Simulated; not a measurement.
**What ↑↓↑↓↑↓ start, q = (0, 0, 0), 8 atoms does to Ni3Sn**

Take Ni3Sn (space group Pmmn, No. 59; a = 4.2083 Å, b = 5.2581 Å, c = 4.4901 Å; non-magnetic; a cell from a computed database, its experimental status unchecked) as the base.

One thing is altered: the moments start antiparallel in the pattern ↑↓↑↓↑↓ in a 8-atom cell (no doubling), and the cell is relaxed again.

All numbers come from an electronic-structure code, PBEsol, PAW, cutoff 420 eV, without spin-orbit coupling. k-mesh 10×8×9 (Γ-centred); smearing 0.05 eV (Fermi–Dirac), for the changed cell.

The volume per atom is still 12.42 Å³ and the shortest interatomic distance is nearly the same (250.1 pm against 250.2 pm). The energy stays essentially unchanged (to 0.01 eV only: unlike meshes or grids) and the band gap is still zero.

Final structure:

```xyz
8
Lattice="4.2082 0.0000 0.0000 0.0000 5.2584 0.0000 0.0000 0.0000 4.4899" Properties=species:S:1:pos:R:3 pbc="T T T"
Ni     2.1041     3.9327     0.7520
Ni     2.1041     1.3257     0.7520
Ni     0.0000     3.9549     3.7380
Ni     0.0000     1.3035     3.7380
Ni     0.0000     2.6292     1.3694
Ni     2.1041     0.0000     3.1205
Sn     2.1041     2.6292     3.0028
Sn     0.0000     0.0000     1.4872
```

Cost of the whole job for the changed cell (relaxation, final SCF and bands): around 40 core-minutes (rough).

No phonon test of stability was made. Seeded moments were not kept for ↑↓↑↓↑↓ start, q = (0, 0, 0), 8 atoms and the base. The final runs are not spin-polarised.
